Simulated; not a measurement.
For ZrO2 (model structure, started from the polar ZrO2 type, Pca2₁, No. 29, 12 atoms in the cell), PBEsol (PAW) gives:

| Item | Value |
|---|---|
| cohesive energy | 8.03 eV/atom |
| band gap | 3.87 eV |

Question: What does r²SCAN+rVV10 (plane waves, PAW) give for the same quantities?

Answer: 
- cohesive energy: 7.69 eV/atom (drops by 0.34 eV/atom)
- band gap: 4.40 eV (grows by 0.53 eV)

Changes are worked out from the printed values.

Cohesive energies are taken against free, spin-polarised atoms. At both levels the Zr atom was in a quintet state (moment 4 μB), not the triplet that is the real atom's ground state.

Unless a cell is named, each level is at its own relaxed cell (PBEsol 11.22, r²SCAN+rVV10 11.30 Å³/atom).

Levels without +SOC have no spin–orbit coupling; where heavier elements are present it shifts gaps, mostly down, and can invert bands. Density-functional gaps are differences of (generalised) Kohn–Sham levels.

The program's density-functional and Hartree–Fock values are scalar-relativistic unless marked +SOC, with PAW data made under PBE.

A model structure was made by putting elements into a prototype or built by hand; here it ended with the formula and space group of a phase in our tables.
